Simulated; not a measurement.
System: La vacancy in rhombohedral LaAlO3 (charge state -3). The step: a nearby La atom hops onto the vacant site; the atom moves 3.56 Å along (-0.62, -0.31, 0.15) of the unit cell; the moving atom starts with neighbours O at 2.44, O at 2.49, O at 2.51, O at 2.60, O at 2.63, O at 2.71, O at 2.74, 2 O at 2.81, O at 2.82, O at 2.95, O at 3.08 Å and ends with O at 2.44, O at 2.49, O at 2.51, O at 2.60, O at 2.62, O at 2.71, O at 2.74, 3 O at 2.82, O at 2.96, O at 3.08 Å. DFT values are from the program (plane-wave PAW, 420 eV unless said) in a cell of 120 host sites, spin-restricted, static, with no finite-size correction. The charge state is imposed; whether it is stable for some Fermi level was not computed. Forms of the defect that were not tried may lie lower. For the PBE band: the saddle point's order was not checked, and it lies on a symmetry element of the cell, where a band can be held.

```csv
Level,Forward barrier (eV),Cost of the band or of the saddle's single point
"CHGNet universal potential (has no charge state), its own band",3.76,-
"PBE, the Γ point alone, band relaxed",4.05,roughly 70 core-minutes
"PBE, a 2×2×2 k-point mesh shifted by half a step along c, same geometries",4.16,about 9 core-minutes (a rough figure)
"r2SCAN at 500 eV, the Γ point alone, same geometries",?,roughly 4 core-minutes
```

Task: Complete the blanks.

Result: 
- r2SCAN at 500 eV, the Γ point alone, same geometries, Forward barrier (eV): 4.30

The program is an electronic-structure code.
